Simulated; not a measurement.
Start of a relaxation of (CdSe)8/(MgTe)10 wurtzite (0001) superlattice on CdSe (MgTe held in this type, which need not be the stable form):

```
CELL_PARAMETERS angstrom
      4.38280     0.00000     0.00000
     -2.19140     3.79562     0.00000
      0.00000     0.00000    67.23889
ATOMIC_POSITIONS crystal
  Cd 0.33333 0.66667 0.00000
  Se 0.33333 0.66667 0.04001
  Cd 0.66667 0.33333 0.05320
  Se 0.66667 0.33333 0.09321
  Cd 0.33333 0.66667 0.10641
  Se 0.33333 0.66667 0.14642
  Cd 0.66667 0.33333 0.15961
  Se 0.66667 0.33333 0.19962
  Cd 0.33333 0.66667 0.21282
  Se 0.33333 0.66667 0.25283
  Cd 0.66667 0.33333 0.26602
  Se 0.66667 0.33333 0.30603
  Cd 0.33333 0.66667 0.31923
  Se 0.33333 0.66667 0.35924
  Cd 0.66667 0.33333 0.37243
  Se 0.66667 0.33333 0.41244
  Mg 0.33333 0.66667 0.42616
  Te 0.33333 0.66667 0.46936
  Mg 0.66667 0.33333 0.48360
  Te 0.66667 0.33333 0.52679
  Mg 0.33333 0.66667 0.54104
  Te 0.33333 0.66667 0.58423
  Mg 0.66667 0.33333 0.59847
  Te 0.66667 0.33333 0.64166
  Mg 0.33333 0.66667 0.65591
  Te 0.33333 0.66667 0.69910
  Mg 0.66667 0.33333 0.71334
  Te 0.66667 0.33333 0.75654
  Mg 0.33333 0.66667 0.77078
  Te 0.33333 0.66667 0.81397
  Mg 0.66667 0.33333 0.82822
  Te 0.66667 0.33333 0.87141
  Mg 0.33333 0.66667 0.88565
  Te 0.33333 0.66667 0.92884
  Mg 0.66667 0.33333 0.94309
  Te 0.66667 0.33333 0.98628
```

Level of theory: PBE (plane waves to 420 eV, PAW). Spin–orbit coupling is left out. Its k-point mesh 6×6×1, Fermi–Dirac width 0.01 eV.

Held fixed: cell quantities a, b, angles; free forces relaxed under 0.02 eV/Å.

What does it relax into, and how much energy is released?

The energy falls by 0.468 eV, and the end has space group P3m1, which the start had and the run cannot lower.

```
CELL_PARAMETERS angstrom
      4.38280     0.00000     0.00000
     -2.19140     3.79562     0.00000
      0.00000     0.00000    67.56207
ATOMIC_POSITIONS crystal
  Cd 0.33333 0.66667 0.00291
  Se 0.33333 0.66667 0.04238
  Cd 0.66667 0.33333 0.05563
  Se 0.66667 0.33333 0.09531
  Cd 0.33333 0.66667 0.10858
  Se 0.33333 0.66667 0.14827
  Cd 0.66667 0.33333 0.16154
  Se 0.66667 0.33333 0.20123
  Cd 0.33333 0.66667 0.21450
  Se 0.33333 0.66667 0.25420
  Cd 0.66667 0.33333 0.26746
  Se 0.66667 0.33333 0.30717
  Cd 0.33333 0.66667 0.32042
  Se 0.33333 0.66667 0.36013
  Cd 0.66667 0.33333 0.37350
  Se 0.66667 0.33333 0.41318
  Mg 0.33333 0.66667 0.42422
  Te 0.33333 0.66667 0.46589
  Mg 0.66667 0.33333 0.48205
  Te 0.66667 0.33333 0.52363
  Mg 0.33333 0.66667 0.53979
  Te 0.33333 0.66667 0.58137
  Mg 0.66667 0.33333 0.59754
  Te 0.66667 0.33333 0.63911
  Mg 0.33333 0.66667 0.65527
  Te 0.33333 0.66667 0.69685
  Mg 0.66667 0.33333 0.71300
  Te 0.66667 0.33333 0.75456
  Mg 0.33333 0.66667 0.77071
  Te 0.33333 0.66667 0.81227
  Mg 0.66667 0.33333 0.82842
  Te 0.66667 0.33333 0.86997
  Mg 0.33333 0.66667 0.88611
  Te 0.33333 0.66667 0.92766
  Mg 0.66667 0.33333 0.94379
  Te 0.66667 0.33333 0.98537
```
